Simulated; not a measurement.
## MgTe: response to strain

The parent structure is MgTe in the wurtzite structure (space group P6_3mc, No. 186).

```yaml
crystal:
  lattice:
    - [4.60888, 0.00000, 0.00000]
    - [-2.30444, 3.99141, 0.00000]
    - [0.00000, 0.00000, 7.50008]
  atoms:
    - { symbol: Mg, position: [0.33333, 0.66667, 0.99978] }
    - { symbol: Mg, position: [0.66667, 0.33333, 0.49978] }
    - { symbol: Te, position: [0.33333, 0.66667, 0.37622] }
    - { symbol: Te, position: [0.66667, 0.33333, 0.87622] }
```

Cartesian axes are those of the cell as printed.

Strains are applied to the cell and any free atomic positions relax.

Calculations: DFT with PBE, PAW potentials and a 420 eV plane-wave cutoff, no spin-orbit coupling.

Notes on the quantities. energy relative to the base: free energy F; band gap: an upper bound: an edge found on the path is not a true extremum; the base alone.

| case | energy relative to the base | band gap | volume per atom |
|---|---|---|---|
| base | 0 meV/atom | 2.37 eV | 34.49 Å³ |
| tensor shear ε_xz = +1.67 % | +1.3 meV/atom | 2.30 eV | 34.48 Å³ |
| tensor shear ε_xz = +1.00 % | +0.5 meV/atom | 2.33 eV | 34.49 Å³ |
| tensor shear ε_xz = +0.33 % | 0.0 meV/atom | 2.36 eV | 34.49 Å³ |
| tensor shear ε_xz = +2.00 % | +1.8 meV/atom | 2.29 eV | 34.48 Å³ |
| tensor shear ε_xz = +1.33 % | +0.8 meV/atom | 2.32 eV | 34.49 Å³ |
| tensor shear ε_xz = +0.67 % | +0.2 meV/atom | 2.35 eV | 34.49 Å³ |

Spin-orbit coupling, missing from the scalar runs, can matter with Te. No phonon test of stability was made.
